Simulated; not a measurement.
F interstitial in metastable anatase TiO2 (the name describes the start): one set of geometries, relaxed with PBE, evaluated (PAW, plane waves to 420 eV, 500 eV under r2SCAN) with PBE, r2SCAN.

Details: 108-site cell; 2×2×2 shifted k-points; start: void with 4O nearest, no. 1; charged states image-corrected; no Hubbard U; not converged in cell size; flagged in the runs: a host whose relaxation on this sampling wasn't shown to rest, a strain field that reaches the edge of the cell.

```tsv
quantity	PBE	r2SCAN
host gap (eV)	2.13	___
ε(+1/0) above the VBM (eV)	0.20	___
ε(0/−1) above the VBM (eV)	0.56	___
neutral formation energy against F2 molecule in a box (eV)	0.75	___
largest moment on one atom at charge 0 (μB)	0.62	___
```

Task: Given the lower rungs, what does r2SCAN give?

Result: 
- host gap (eV), r2SCAN: 2.50
- ε(+1/0) above the VBM (eV), r2SCAN: 0.32
- ε(0/−1) above the VBM (eV), r2SCAN: 0.89
- neutral formation energy against F2 molecule in a box (eV), r2SCAN: 0.40
- largest moment on one atom at charge 0 (μB), r2SCAN: 0.69

The program is a first-principles code.
